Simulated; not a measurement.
Starting geometry of a relaxation of a model of amorphous carbon (C₈₀), as a relaxation without the moments of this run left it. It is a model cell: composition and starting density were chosen by hand, and all elements were melted together.

```
C
1.0
    9.13019     0.10325     0.31522
    0.10325     9.23859    -0.06202
    0.31522    -0.06202     9.07195
C
80
Direct
  0.41325   0.48574   0.72507
  0.24723   0.00286   0.89601
  0.48246   0.42400   0.59212
  0.20095   0.85852   0.89526
  0.72043   0.01114   0.32700
  0.91815   0.61371   0.19696
  0.82907   0.29959   0.89171
  0.65386   0.55829   0.96887
  0.27471   0.29940   0.96599
  0.55141   0.28229   0.58531
  0.15757   0.63847   0.73153
  0.64688   0.94196   0.94728
  0.71260   0.86773   0.42359
  0.46786   0.57528   0.19166
  0.68711   0.99924   0.81697
  0.28912   0.36623   0.21328
  0.50295   0.51474   0.46760
  0.08645   0.28359   0.52321
  0.95867   0.81908   0.57280
  0.19569   0.10345   0.79206
  0.22093   0.59805   0.33900
  0.45884   0.45311   0.85920
  0.68652   0.31649   0.82157
  0.90024   0.80091   0.03292
  0.11773   0.04441   0.66864
  0.25579   0.52211   0.74352
  0.13453   0.06719   0.38081
  0.96492   0.99636   0.17615
  0.95396   0.11107   0.06124
  0.56842   0.52907   0.31271
  0.77083   0.90191   0.04594
  0.38773   0.45076   0.12991
  0.02628   0.83688   0.12982
  0.06732   0.39620   0.64391
  0.58739   0.78676   0.41225
  0.04194   0.56907   0.64270
  0.24777   0.24662   0.11449
  0.60953   0.44196   0.87713
  0.89244   0.19798   0.97745
  0.45384   0.77320   0.03388
  0.30690   0.75874   0.11680
  0.83569   0.25293   0.37820
  0.34639   0.69093   0.26127
  0.44840   0.83178   0.34782
  0.84748   0.09733   0.41013
  0.57749   0.21708   0.42929
  0.54304   0.64923   0.05990
  0.22549   0.25572   0.82248
  0.99846   0.04740   0.32741
  0.08346   0.67489   0.38368
  0.71514   0.08274   0.69112
  0.07386   0.89290   0.66689
  0.69913   0.30330   0.35944
  0.36644   0.42099   0.98295
  0.48540   0.91629   0.99550
  0.28351   0.05005   0.29655
  0.70859   0.44459   0.29054
  0.19133   0.37913   0.73822
  0.35755   0.02175   0.01244
  0.94045   0.36281   0.33035
  0.20624   0.44741   0.32679
  0.01257   0.67301   0.52207
  0.56862   0.63812   0.43944
  0.85668   0.47972   0.26275
  0.07655   0.36474   0.38337
  0.14484   0.79379   0.76611
  0.88023   0.65445   0.05178
  0.83104   0.88154   0.53356
  0.11257   0.13686   0.53478
  0.80138   0.56230   0.96190
  0.94799   0.47421   0.73453
  0.88110   0.45056   0.86856
  0.79686   0.97267   0.17905
  0.18363   0.80212   0.05114
  0.80398   0.03633   0.56501
  0.29544   0.10190   0.14641
  0.63782   0.22834   0.70150
  0.56007   0.07778   0.36828
  0.42390   0.98199   0.35007
  0.00125   0.72376   0.25586
```

All values below come from PBE, scalar-relativistic without spin-orbit coupling (plane waves to 420 eV, PAW). Sampling: one k-point at (1/4, 1/4, 1/4); Fermi-Dirac width 0.01 eV; collinear spin, started from moments on atoms (at the end a net moment of 0.0 μB, with unpaired spins of both signs, a broken-symmetry state; no other order was tried). One k-point is coarse where levels lie close to the Fermi energy, as here: forces can move by some tenths of an eV/Å on a denser mesh. The cell may change its shape at fixed volume.

Cut-offs for bonds: C-C 1.80 Å.

**Question.** What does the relaxation do?

**Answer.** The energy falls by less than 1 meV/atom in 7 steps, and the largest force component goes from 0.34 to 0.018 eV/Å. The calculation finished and met its thresholds. Stress components of up to 3.2 GPa stay. Mean coordination at one set of cut-offs (metal atoms count anions alone where O, N, F or Cl are present): C 3.05 to 3.08. Atoms move by only some hundredths of an Å, so this rise comes from distances close to the cut-off and shows no new bonding.

**Question.** Which 6 atoms move most, and how (Å, apart from the cell's own change and a common shift)?

**Answer.** 
| atom | dx | dy | dz |
|---|---|---|---|
| C38 | -0.01 | -0.02 | 0.04 |
| C8 | 0.00 | -0.02 | 0.03 |
| C40 | 0.02 | 0.01 | 0.02 |
| C59 | 0.02 | 0.01 | -0.02 |
| C24 | 0.02 | 0.01 | -0.02 |
| C72 | 0.00 | 0.01 | -0.03 |
